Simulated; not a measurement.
Start of a relaxation of polar orthorhombic HfO2 with two Al and one O vacancy, 48 sites, prepared with a machine-learned potential:

```yaml
crystal:
  lattice:
    - [10.58774, 0.00000, 0.00000]
    - [0.00000, 10.13816, 0.00000]
    - [0.00000, 0.00000, 5.10122]
  atoms:
    - { symbol: Al, position: [0.26515, 0.41426, 0.30866] }
    - { symbol: Hf, position: [0.26080, 0.87719, 0.25771] }
    - { symbol: Hf, position: [0.76790, 0.36336, 0.27198] }
    - { symbol: Hf, position: [0.76242, 0.86045, 0.28829] }
    - { symbol: Al, position: [0.47066, 0.37838, 0.80720] }
    - { symbol: Hf, position: [0.47928, 0.85858, 0.78972] }
    - { symbol: Hf, position: [0.97357, 0.38499, 0.76478] }
    - { symbol: Hf, position: [0.98881, 0.88148, 0.75459] }
    - { symbol: Hf, position: [0.23648, 0.13921, 0.70026] }
    - { symbol: Hf, position: [0.23079, 0.63418, 0.77188] }
    - { symbol: Hf, position: [0.72466, 0.11767, 0.80348] }
    - { symbol: Hf, position: [0.72466, 0.62382, 0.80132] }
    - { symbol: Hf, position: [0.03044, 0.14423, 0.21093] }
    - { symbol: Hf, position: [0.01402, 0.63962, 0.26407] }
    - { symbol: Hf, position: [0.52116, 0.12716, 0.31590] }
    - { symbol: Hf, position: [0.50828, 0.61219, 0.30255] }
    - { symbol: O, position: [0.41215, 0.44737, 0.12731] }
    - { symbol: O, position: [0.42747, 0.98021, 0.10899] }
    - { symbol: O, position: [0.91839, 0.48474, 0.09929] }
    - { symbol: O, position: [0.92726, 0.98387, 0.08662] }
    - { symbol: O, position: [0.31823, 0.47128, 0.62534] }
    - { symbol: O, position: [0.32758, 0.97176, 0.58926] }
    - { symbol: O, position: [0.81214, 0.47739, 0.60337] }
    - { symbol: O, position: [0.82460, 0.97773, 0.60726] }
    - { symbol: O, position: [0.08212, 0.03216, 0.54552] }
    - { symbol: O, position: [0.07126, 0.53318, 0.60287] }
    - { symbol: O, position: [0.57578, 0.00931, 0.62604] }
    - { symbol: O, position: [0.56042, 0.50914, 0.63960] }
    - { symbol: O, position: [0.18270, 0.02735, 0.04779] }
    - { symbol: O, position: [0.17383, 0.52961, 0.11817] }
    - { symbol: O, position: [0.67380, 0.02123, 0.13820] }
    - { symbol: O, position: [0.66797, 0.52065, 0.13232] }
    - { symbol: O, position: [0.19256, 0.25716, 0.37964] }
    - { symbol: O, position: [0.14273, 0.76911, 0.51135] }
    - { symbol: O, position: [0.67165, 0.23429, 0.49655] }
    - { symbol: O, position: [0.64035, 0.74895, 0.53020] }
    - { symbol: O, position: [0.10403, 0.25537, 0.89979] }
    - { symbol: O, position: [0.10390, 0.76817, 0.00858] }
    - { symbol: O, position: [0.58162, 0.25700, 0.01334] }
    - { symbol: O, position: [0.59966, 0.75491, 0.03882] }
    - { symbol: O, position: [0.35201, 0.73584, 0.03081] }
    - { symbol: O, position: [0.85158, 0.24366, 0.97911] }
    - { symbol: O, position: [0.85254, 0.73969, 0.01745] }
    - { symbol: O, position: [0.41312, 0.23187, 0.61629] }
    - { symbol: O, position: [0.38940, 0.72696, 0.53390] }
    - { symbol: O, position: [0.92979, 0.26697, 0.45161] }
    - { symbol: O, position: [0.89568, 0.74494, 0.51611] }
```

The numbers are results of PBE (plane waves to 420 eV, PAW), not measurements. Spin–orbit coupling is left out. Its k-point mesh 2×2×4, Fermi–Dirac width 0.01 eV.

Held fixed: nothing of the cell; free forces relaxed under 0.03 eV/Å.

Problem. What does it relax into, and how much energy is released?

Solution. The energy falls by 2.169 eV, and the end has space group P1.

```yaml
crystal:
  lattice:
    - [10.71322, -0.22517, 0.97314]
    - [-0.21561, 10.26589, 0.06769]
    - [0.46886, 0.03406, 5.14729]
  atoms:
    - { symbol: Al, position: [0.25260, 0.42986, 0.32211] }
    - { symbol: Hf, position: [0.27380, 0.90375, 0.29935] }
    - { symbol: Hf, position: [0.76281, 0.39257, 0.31545] }
    - { symbol: Hf, position: [0.76922, 0.89178, 0.32128] }
    - { symbol: Al, position: [0.49617, 0.35092, 0.83126] }
    - { symbol: Hf, position: [0.47973, 0.84449, 0.77352] }
    - { symbol: Hf, position: [0.98243, 0.36145, 0.77261] }
    - { symbol: Hf, position: [0.97697, 0.85924, 0.76114] }
    - { symbol: Hf, position: [0.23742, 0.15082, 0.73032] }
    - { symbol: Hf, position: [0.22059, 0.65014, 0.76092] }
    - { symbol: Hf, position: [0.73731, 0.14142, 0.77278] }
    - { symbol: Hf, position: [0.71835, 0.63814, 0.77648] }
    - { symbol: Hf, position: [0.03012, 0.11658, 0.29702] }
    - { symbol: Hf, position: [0.01087, 0.61027, 0.31388] }
    - { symbol: Hf, position: [0.53009, 0.10579, 0.33280] }
    - { symbol: Hf, position: [0.50075, 0.58454, 0.33186] }
    - { symbol: O, position: [0.41262, 0.43428, 0.11103] }
    - { symbol: O, position: [0.45342, 0.96585, 0.09584] }
    - { symbol: O, position: [0.93186, 0.47814, 0.09518] }
    - { symbol: O, position: [0.94881, 0.97690, 0.09333] }
    - { symbol: O, position: [0.33272, 0.50902, 0.56277] }
    - { symbol: O, position: [0.36373, 0.00696, 0.56991] }
    - { symbol: O, position: [0.84614, 0.50145, 0.58959] }
    - { symbol: O, position: [0.86502, 0.00387, 0.58514] }
    - { symbol: O, position: [0.11495, 0.01312, 0.57448] }
    - { symbol: O, position: [0.09480, 0.51302, 0.59228] }
    - { symbol: O, position: [0.61584, 0.98654, 0.59631] }
    - { symbol: O, position: [0.59050, 0.47696, 0.61250] }
    - { symbol: O, position: [0.20980, 0.05253, 0.08796] }
    - { symbol: O, position: [0.18391, 0.53360, 0.10343] }
    - { symbol: O, position: [0.69418, 0.02656, 0.10818] }
    - { symbol: O, position: [0.67309, 0.51521, 0.10862] }
    - { symbol: O, position: [0.17106, 0.27405, 0.44672] }
    - { symbol: O, position: [0.13260, 0.76544, 0.49003] }
    - { symbol: O, position: [0.65877, 0.23372, 0.48926] }
    - { symbol: O, position: [0.63335, 0.73837, 0.49609] }
    - { symbol: O, position: [0.08020, 0.23825, 0.96213] }
    - { symbol: O, position: [0.04922, 0.72629, 0.98059] }
    - { symbol: O, position: [0.56519, 0.22641, 0.00519] }
    - { symbol: O, position: [0.54036, 0.69996, 0.98740] }
    - { symbol: O, position: [0.29834, 0.78841, 0.97729] }
    - { symbol: O, position: [0.81658, 0.27339, 0.99087] }
    - { symbol: O, position: [0.79873, 0.77960, 0.98294] }
    - { symbol: O, position: [0.40532, 0.24928, 0.64482] }
    - { symbol: O, position: [0.38571, 0.74814, 0.49311] }
    - { symbol: O, position: [0.90680, 0.25184, 0.49378] }
    - { symbol: O, position: [0.88259, 0.74972, 0.49527] }
```
